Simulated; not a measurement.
A self-consistent single point of TiS (P-6m2, 2 atoms in the cell) with the unnamed code.

Level of theory: LDA (PW92), PAW files made with PBE (plane waves; the unnamed code).

```
CELL_PARAMETERS angstrom
      3.26717     0.00000     0.00000
     -1.63359     2.82945     0.00000
      0.00000     0.00000     3.21706
ATOMIC_POSITIONS crystal
  Ti 0.66667 0.33333 0.00000
  S  0.00000 0.00000 0.50000
```

Reference input (self-consistent single point, DFT, PBEsol, plane waves, PAW files made with PBE): kpoints.mp_grid.grid = 12 12 10; hamiltonian.xc = pbesol; hamiltonian.pseudopotentials = {kind: paw} (the program's default PAW files); scf.occupations.method = gaussian; scf.occupations.width = 0.2 eV. This run's input differs from it in these lines:

Unnamed-code input:
```diff
@@ -11,3 +11,3 @@
 hamiltonian:
-  xc: pbesol
+  xc: lda
   pseudopotentials: { paw: { folder: ./paw }, kind: paw }
```

Log, with long lists cut:

```
SCF iter   1: F=—  HF=-3323.437144 eV  |F-HF|=—  |Δ(HF+E_count)|=         —  Δρ=4.42e-2  dr2=9.26e-1  ethr=3.10e-3  ⟨swp⟩=5.2  Hψ=8264  notcnv=0
all-band conjugate gradients solve this SCF's bands
preconditioner: auto → none
SCF iter   2: F=—  HF=-3323.327205 eV  |F-HF|=—  |Δ(HF+E_count)|=   1.10e-1  Δρ=3.08e-2  dr2=4.97e-1  ethr=3.10e-3  ⟨swp⟩=1.1  Hψ=2408  notcnv=0
SCF iter   3: F=—  HF=-3323.206544 eV  |F-HF|=—  |Δ(HF+E_count)|=   1.21e-1  Δρ=3.58e-3  dr2=4.56e-3  ethr=2.76e-3  ⟨swp⟩=2.1  Hψ=2325  notcnv=0
SCF iter   4: F=—  HF=-3323.205701 eV  |F-HF|=—  |Δ(HF+E_count)|=   8.43e-4  Δρ=6.53e-4  dr2=1.02e-4  ethr=2.53e-5  ⟨swp⟩=2.0  Hψ=2835  notcnv=0
SCF iter   5: F=—  HF=-3323.205664 eV  |F-HF|=—  |Δ(HF+E_count)|=   3.73e-5  Δρ=1.49e-4  dr2=5.98e-6  ethr=5.66e-7  ⟨swp⟩=2.1  Hψ=2419  notcnv=0
SCF iter   6: F=—  HF=-3323.205659 eV  |F-HF|=—  |Δ(HF+E_count)|=   5.10e-6  Δρ=2.45e-5  dr2=7.49e-8  ethr=5.56e-10  ⟨swp⟩=5.5  Hψ=8851  notcnv=0
SCF iter   7: F=-3323.205659 eV  HF=-3323.205659 eV  |F-HF|=3.40e-10  |Δ(HF+E_count)|=   1.72e-8  Δρ=4.62e-6  dr2=1.85e-9  ethr=4.16e-10  ⟨swp⟩=3.0  Hψ=5363  notcnv=0
SCF 1 converged in 7 iterations: F = -3323.205659 eV  dr2 = 1.85e-9
Free energy (F): -3323.205659 eV
Internal energy: -3323.196958 eV  (E = F + TS)
E sigma→0 (E₀):  -3323.201308 eV
Entropy (-TS):   -0.008700 eV (-4.350 meV/atom)
Fermi energy:    13.219666 eV
--- Forces (eV/Å), atoms counted from 1 ---
  atom   1  Ti    -0.00000000    -0.00000000     0.00000000
  atom   2  S     -0.00000000    -0.00000000     0.00000000
--- Stress (GPa, compression-positive) ---
       -8.673815      -0.000000      -0.000000
        0.000000      -8.673815      -0.000000
       -0.000000      -0.000000     -10.213241
  P = ⅓ Tr σ = -9.1870 GPa (-91.870 kbar)
  The stress holds the Pulay correction. Without it, at fixed plane waves, as pw.x and ABINIT print it: P = -9.2490 GPa
```

The run converged in 7 iterations. Against the reference run the pressure goes from -5.55 to -9.19 GPa.

The starting cell comes from a database of computed structures (which also holds hypothetical and non-ambient phases and stackings), without a prior relaxation at this level. Spin polarisation is off, so a magnetic state, if there is one, cannot be reached. With a pressure of about -9 GPa the cell is away from its equilibrium volume at this level. The unnamed code's pressure includes its estimate of the finite-basis (Pulay) stress.
